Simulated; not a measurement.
**Energy of BN (space group No. 131) less that of hexagonal BN, by level of theory**

The BN of space group No. 131 is a hypothetical crystal in the PtS structure type. No measured value is used here.

Question: Put these levels in order of the energy of BN (space group No. 131) less that of hexagonal BN that they give for BN, smallest first: PBE, PBE-D3(BJ), PBEsol.

Answer: PBEsol (1748 meV/atom), PBE-D3(BJ) (1796 meV/atom), PBE (1854 meV/atom)

Each level is taken at its own relaxed cell. The program's density-functional and Hartree–Fock values are scalar-relativistic unless marked +SOC, with PAW data made under PBE.
